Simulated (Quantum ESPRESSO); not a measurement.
Quantum ESPRESSO 7.5, DFT, PBE, plane waves, PseudoDojo 0.5 standard norm-conserving PBE (local tails restored to the Coulomb form): WSe2 sheet, 1x1, atoms displaced, 3 atoms. Basis and mesh were picked for this test and aren't claimed converged.

- cell: 3.28, 3.28, 17.34 Å; 90, 90, 120°
- distance to the nearest atom: 2.49 to 2.53 Å
- task: scf
- k mesh: 5×5×1
- ecutwfc: 86 Ry
- ecutrho: 344 Ry
- occupations: fixed
- conv_thr: 3e-09 Ry
- tprnfor: true
- tstress: false
- k-point pools (-nk): 8
- mixing_mode: plain (default)
- mixing_beta: 0.7 (default)
- mixing_ndim: 8 (default)
- k-points computed: 13
- bands: 23
- electrons: 46
- G-vectors of the density: 117625
- FFT grid: 40×40×200

One run each.

All on 8 ranks. Base settings, kept where nothing else is said: diago_david_ndim = 2 (default), diagonalization = david (default), diago_rmm_ndim = 4 (default), diago_rmm_conv = false (default), diago_full_acc = false (default), diago_cg_maxiter = 20 (default) (diago_thr_init not set). The settings tried:
- diagonalization = cg
- diagonalization = rmm-davidson
- diago_david_ndim = 3
- diagonalization = rmm-davidson, diago_rmm_ndim = 6
- diagonalization = rmm-davidson, diago_rmm_ndim = 2
- diagonalization = cg, diago_cg_maxiter = 5
- diago_david_ndim = 4
- diago_full_acc = true
- the base settings
- diagonalization = rmm-davidson, diago_rmm_conv = true
- diagonalization = paro
- diagonalization = rmm-paro
- diago_thr_init = 1e-05

### Question
Name the extremes by SCF iterations: fewest, most, and any that don't converge.

### Answer
Fewest SCF iterations, with those close behind: diagonalization = paro (10); diago_david_ndim = 3 (11); diago_david_ndim = 4 (11). Most among those that reach the base run's result: diagonalization = rmm-davidson, diago_rmm_ndim = 6 (42). No convergence: diagonalization = rmm-davidson, diago_rmm_ndim = 2 (not converged after the 100 iterations allowed).

| setting | SCF iterations | end |
|---|---|---|
| diagonalization = paro | 10 | converged |
| diago_david_ndim = 3 | 11 | converged |
| diago_david_ndim = 4 | 11 | converged |
| diagonalization = cg, diago_cg_maxiter = 5 | 14 | converged |
| the base settings | 15 | converged |
| diagonalization = cg | 15 | converged |
| diago_full_acc = true | 15 | converged |
| diago_thr_init = 1e-05 | 15 | converged |
| diagonalization = rmm-davidson | 27 | converged |
| diagonalization = rmm-davidson, diago_rmm_conv = true | 30 | converged |
| diagonalization = rmm-paro | 35 | converged |
| diagonalization = rmm-davidson, diago_rmm_ndim = 6 | 42 | converged |
| diagonalization = rmm-davidson, diago_rmm_ndim = 2 | 100 | not converged |

An iteration's cost differs between solvers, so these counts don't give the time.
